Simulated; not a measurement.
Adsorption energy and surface dipole of O on the (0001) surface of wurtzite GaN (2x2 Ga adatom at T4; a constructed slab, bottom: 3 H on 4 bottom sites), one in a cell of 36 Å², started at the site 'over Ga at depth 1.7 Å #2', worked from the runs' numbers; total energies count from the potentials' own zero.

Host crystal: wurtzite GaN, with a band gap (PBE, scalar-relativistic without spin-orbit coupling).

Level of theory: PBE (plane waves to 420 eV, PAW).

Model: 45-atom slab, 13.9 Å thick at the start with caps and adatoms under the adsorbate (thin: gaps and levels are the slab's own), 4x4x1 mesh, Fermi-Dirac 0.01 eV, dipole correction, 23 atoms held, the rest relaxed; no symmetry held; spin-polarised, no spin-orbit, no U, no dispersion correction. Its gap by band count is narrow, 0.06 eV on this mesh, and the smearing reaches across it. The starting moment vanished. At the end it is bonded to 2 Ga. In PBE it is, or lies within 0.03 eV of, the lowest of the starts that converged.

```json
[
 {"quantity": "slab with the adsorbate", "value": "-87752.888 eV"},
 {"quantity": "clean slab, same cell and mesh", "value": "-87184.903 eV"},
 {"quantity": "reference, ½ O2(g)", "value": "-564.968 eV"},
 {"quantity": "area of the cell", "value": "35.88 Å²"},
 {"quantity": "change of the step from the bottom to the top vacuum level", "value": "0.499 eV"}
]
```

Task: What is the adsorption energy against this reference?

Result: E(slab + adsorbate) − E(slab) − E(reference) = -3.02 eV, so in this state the adsorbate is more stable than in the reference, at a coverage of 2.79 a nm².

Task: What dipole does adsorption add to the slab along the outward normal (Helmholtz relation, ε₀ = 0.005526 e/(V·Å))?

Result: p = −ε₀·A·ΔV = -0.099 e·Å = -0.48 D; its negative end points to the vacuum, which raises the vacuum level.
